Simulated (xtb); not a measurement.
xtb 6.7.1, GFN2-xTB: Zn(Br)(hfac)(tmeda), 40 atoms. The geometry is a generated start, not checked to be a minimum at this level.

```
Item                      Result
-----------------  -------------
run flags                 --grad
method                  GFN2-xTB
--acc                1 (default)
--etemp (K)        300 (default)
basis functions              115
valence electrons            134
```

Charge 0 and multiplicity 1 are set for this test and not shown to be the ground state.

One run each on 1 thread. Values of broydamp tried: 0.02, 0.05, 0.1, 0.2, 0.4 (default), 0.6, 0.8, 1.

### Question
How does the count of SCC iterations change with broydamp, and where is it least?

### Answer
Fewest SCC iterations, within one of each other: 0.2 with 16, 0.4 (default) with 15, 0.6 with 15, 0.8 with 16. The count rises to 25 at 0.02. All converge to one solution.

```
broydamp       SCC iterations            end
-------------  --------------  -------------
0.02                       25  same solution
0.05                       23  same solution
0.1                        20  same solution
0.2                        16  same solution
0.4 (default)              15  same solution
0.6                        15  same solution
0.8                        16  same solution
1                          18  same solution
```
